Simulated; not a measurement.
The starting structures come from a database of crystals and need not be the phases stable at ambient conditions.

Crystal: LiNbO2 (P6_3/mmc, not sure to be the ambient phase, 8 atoms a cell, 9.7 Å³ an atom, -5 GPa at this level); both levels run on this one cell.

Complex bands along the normal of (001) by the program (plane waves, PAW, no spin-orbit coupling). r2SCAN gives a gap of 1.79 eV and a slowest mid-gap decay of 0.443 1/Å.

**Question.** What does PBE give on the same cell, and what does that do to the current through 2 nm?

**Answer.** Gap 1.62 eV, κ = 0.420 1/Å. The mid-gap transmission through 2 nm changes by exp(2 × 20 × (0.443 − 0.420)) = a factor of 2.5 against r2SCAN.

The program is a first-principles code.
